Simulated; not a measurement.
## Ge2Sb2Te5: point defects

Consider an 18-atom supercell of Ge2Sb2Te5 (space group P-3m1, No. 164; a = 4.223 Å, c = 16.871 Å) at its relaxed geometry.

One neutral defect a cell, atoms relaxed at fixed cell.

All numbers come from Kohn–Sham DFT with the PBEsol functional, run with PAW and 420 eV plane waves, no SOC.

Candidates:
(a) Ge vacancy
(b) Te on a Sb site (antisite)
(c) Te interstitial (started 2.79 Å from the nearest host atom)

Base values:

Pressure: 0.0 GPa

**Question.** Order them by pressure, lowest first.

**Answer.** (a) Ge vacancy (-1.5 GPa), (b) Te on a Sb site (antisite) (-0.4 GPa), (c) Te interstitial (started 2.79 Å from the nearest host atom) (4.4 GPa)

The cell is small, so the values are those of an ordered compound at a high defect concentration; dilute-limit values will differ. A case with no gap was solved on a k-mesh chosen for an insulator, which is coarse for it. Seeded moments were not kept for Ge vacancy, Te on a Sb site (antisite) and Te interstitial (started 2.79 Å from the nearest host atom).
